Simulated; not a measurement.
The parent structure is Mg$_{2}$Si (space group Fm-3m, No. 225; a = 6.3261 Å).

One thing is altered: an isotropic linear strain of −0.34 %, atoms relaxed at fixed cell.

Levels (PAW): PBEsol (420 eV, scalar-relativistic without spin-orbit coupling); r2SCAN (500 eV, no SOC); HSE06 (420 eV, no spin-orbit coupling).

One geometry, relaxed with PBEsol, under each level:

Notes on the quantities. hole mass: degenerate bands, along [100].

| level | band gap | lowest conduction level above the VBM at special points | electron mass | hole mass | pressure |
|---|---|---|---|---|---|
| PBEsol | 0.10 eV | X 0.10 eV; K 0.65 eV; U 0.65 eV; L 1.32 eV | 0.58 mₑ along k, 0.18 mₑ across (at X) | 0.15, 0.34, 0.34 mₑ (at Γ) | 0.58 GPa |
| r2SCAN | ? | ? | ? | ? | ? |
| HSE06 | 0.55 eV | X 0.55 eV; K 1.14 eV; U 1.14 eV; Γ 2.64 eV | – | – | – |

Task: Give the withheld r2SCAN results.

Result: 
- r2SCAN, band gap: 0.43 eV
- r2SCAN, lowest conduction level above the VBM at special points: X 0.43 eV; K 1.01 eV; U 1.01 eV; L 1.82 eV
- r2SCAN, electron mass: 0.56 mₑ along k, 0.19 mₑ across (at X)
- r2SCAN, hole mass: 0.18, 0.34, 0.34 mₑ (at Γ)
- r2SCAN, pressure: 0.95 GPa

Single points use the geometry relaxed with PBEsol. Their cutoffs differ, which shifts pressures a little. HSE06 gaps are upper bounds (no full band path), and HSE06 levels were computed at Γ, X, K and U but not at L. Effective masses come from finite differences of ±0.01 Å⁻¹. Along k means along the line from Γ to the band edge. Whether these cells are dynamically stable was not tested. A zero or small gap of Mg2Si can be the functional's error rather than a property of the material.
